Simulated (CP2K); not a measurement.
Band structure of TiAl (P1, 2 atoms in the cell).

```
CELL_PARAMETERS angstrom
      2.83000     0.00000     0.00000
      0.00000     2.83000     0.00000
      0.00000     0.00000     4.07000
ATOMIC_POSITIONS crystal
  Ti 0.00372 0.98463 0.01185
  Al 0.49628 0.51537 0.48815
```

Level of theory: PBE, GPW, TZVP-MOLOPT-SR-GTH basis, GTH-PBE potentials (GTH_POTENTIALS) run with CP2K.

Settings: CUTOFF = 600 Ry; REL_CUTOFF = 50 Ry; SMEAR/METHOD = FERMI_DIRAC; ELECTRONIC_TEMPERATURE = 1578.21 K; KPOINTS/SCHEME = MONKHORST-PACK 8 8 6; GAMMA_CENTERED = T; XC_FUNCTIONAL = PBE; Ti/BASIS_SET = TZVP-MOLOPT-SR-GTH; Ti/POTENTIAL = GTH-PBE-q12; Al/BASIS_SET = TZVP-MOLOPT-SR-GTH; Al/POTENTIAL = GTH-PBE-q3; METHOD = GPW; EPS_DEFAULT = 1e-10; EXTRAPOLATION = USE_GUESS.

The starting cell has typed, rounded lattice constants, without a prior relaxation at this level. Its atoms were displaced at random from the sites of space group no. 123. Spin polarisation is off. Values carry the incompleteness of an atom-centred basis.

Levels in eV from the Fermi level, bands 5 to 10:
| point | 5 | 6 | 7 | 8 | 9 | 10 |
|---|---|---|---|---|---|---|
| Γ | -9.03 | -1.88 | -0.87 | -0.31 | 2.13 | 2.14 |
| X | -4.65 | -4.48 | -1.67 | -0.26 | 1.73 | 2.49 |
| M | -3.21 | -0.69 | -0.61 | -0.34 | -0.08 | -0.05 |
| Z | -7.57 | -5.26 | -0.69 | 0.66 | 1.78 | 1.79 |
| R | -4.93 | -2.95 | -1.28 | -1.08 | 1.38 | 1.78 |
| A | -2.52 | -2.27 | -2.26 | 1.67 | 2.09 | 2.80 |

Bands cross the Fermi level along this path, so the cell is metallic at this level.

Higher empty bands are left out: an atom-centred basis made for the valence describes them poorly.
